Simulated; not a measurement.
Data:

End structure of a constructed model of the (111) surface of fcc Au, (√3x√3)R30° layer of N, one a cell, on the site that continues the host's stacking (bottom of the slab: a bare face, its two planes held):

```yaml
crystal:
  lattice:
    - [4.40939, 2.54576, 0.00000]
    - [-4.40939, 2.54576, 0.00000]
    - [0.00000, 0.00000, 29.50000]
  atoms:
    - { symbol: Au, position: [0.00000, 0.66667, 0.27314] }
    - { symbol: Au, position: [0.33333, 0.33333, 0.27314] }
    - { symbol: Au, position: [0.66667, 0.00000, 0.27314] }
    - { symbol: Au, position: [0.00000, 0.33333, 0.35450] }
    - { symbol: Au, position: [0.33333, 0.00000, 0.35450] }
    - { symbol: Au, position: [0.66667, 0.66667, 0.35450] }
    - { symbol: Au, position: [0.00000, 0.00074, 0.43545] }
    - { symbol: Au, position: [0.33407, 0.66667, 0.43545] }
    - { symbol: Au, position: [0.66593, 0.33259, 0.43545] }
    - { symbol: Au, position: [0.00000, 0.66667, 0.51654] }
    - { symbol: Au, position: [0.33333, 0.33333, 0.51672] }
    - { symbol: Au, position: [0.66667, 0.00000, 0.51672] }
    - { symbol: Au, position: [0.00000, 0.33263, 0.59791] }
    - { symbol: Au, position: [0.33404, 0.00070, 0.59791] }
    - { symbol: Au, position: [0.66596, 0.66667, 0.59791] }
    - { symbol: Au, position: [0.00000, 0.01964, 0.68139] }
    - { symbol: Au, position: [0.35297, 0.66667, 0.68139] }
    - { symbol: Au, position: [0.64703, 0.31370, 0.68139] }
    - { symbol: N, position: [0.00000, 0.66667, 0.71443] }
```

Model: 19-atom slab, 13.4 Å thick at the start, 9x9x1 mesh, Fermi-Dirac 0.1 eV, dipole correction, 6 atoms held, the rest relaxed; symmetry of the start imposed; no spin, no spin-orbit, no U. It is one candidate, not shown to be the stable structure of the face.

### Question
What work function of the top face does the program with PBE give?

### Answer
5.67 eV
